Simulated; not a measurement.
A calculation on rutile RuO₂ returned lattice constant a 4.447 Å, lattice parameter c 3.086 Å, equilibrium volume per atom 10.17 Å³/atom, bulk modulus 286 GPa, cohesive energy 6.15 eV/atom.

For reference: lattice constant a 4.497 Å (measured, room temperature, not corrected to a static lattice; as tabulated in Hiroi (2015), arXiv:1503.02262); lattice parameter c 3.105 Å (measured, room temperature, no zero-point or thermal correction; as tabulated in Hiroi (2015), arXiv:1503.02262); bulk modulus 270 GPa (measured, room temperature, not corrected to a static lattice; as tabulated in LI and ZENG (2008), arXiv:0807.3251).

Question: Which level of theory produced these numbers?
(A) PBE-D4
(B) PBE
(C) PBEsol-D3(BJ)
(D) BLYP

Answer: C, PBEsol-D3(BJ)

The others give: BLYP 4.579 Å, 3.152 Å, 11.01 Å³/atom, 230 GPa, 5.05 eV/atom; PBE-D4 4.496 Å, 3.111 Å, 10.48 Å³/atom, 261 GPa, 5.61 eV/atom; PBE 4.523 Å, 3.119 Å, 10.64 Å³/atom, 251 GPa, 5.36 eV/atom.

Unless a cell is named, each level is at its own relaxed cell (BLYP 11.01, PBE 10.64, PBE-D4 10.48, PBEsol-D3(BJ) 10.17 Å³/atom).

The crystal itself was run without spin with BLYP, PBE-D4, PBE, PBEsol-D3(BJ); a magnetic state was not tried in these runs.

The program's density-functional and Hartree–Fock values are scalar-relativistic unless marked +SOC, with PAW data made under PBE.
